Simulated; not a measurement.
Consider a (0001) superlattice of 6 layers of GaN and 6 of Al0.375Ga0.625N (both in the wurtzite type), in-plane lattice that of AlN; the cell holds Ga39N48Al9 (the alloy is one fixed pattern in a 16-atom cell, repeated, and so ordered). Offsets are the edge of Al0.375Ga0.625N less that of GaN.

Values marked by level come from PBE (plane waves to 420 eV, PAW); HSE06 (plane waves to 420 eV, PAW). Geometries and values that name no level are of the first. Scalar-relativistic, without spin–orbit coupling; PBE gaps are too small against experiment. Its k-point mesh 5×5×1, Fermi–Dirac width 0.01 eV. HSE06 ran on meshes of its own (9×9×4, 3×3×3); its edges and gaps are taken over the mesh and over extra points off it, mostly where PBE has its edges.

### Question
Predict its period, gap and band alignment.

### Answer
period: 31.56 Å
in-plane lattice vector: 6.260 Å
strain of bulk GaN held on this lattice, in plane and along the normal: -2.73 %, then +1.25 %
PBE gap of the superlattice over the mesh and listed points off it: 2.00 eV
slope of the mean potential energy in GaN: -1.4 MV/cm × e
slope of the mean potential energy in Al0.375Ga0.625N: +1.4 MV/cm × e
valence offset, Al0.375Ga0.625N less GaN (PBE): -0.30 eV
conduction offset, Al0.375Ga0.625N less GaN (PBE): +0.52 eV
alignment (PBE): type I (straddling)
valence offset, Al0.375Ga0.625N less GaN (HSE06 edges on the PBE line-up): -0.33 eV
conduction offset, Al0.375Ga0.625N less GaN (HSE06 edges on the PBE line-up): +0.53 eV
alignment (HSE06 edges on the PBE line-up): type I (straddling)
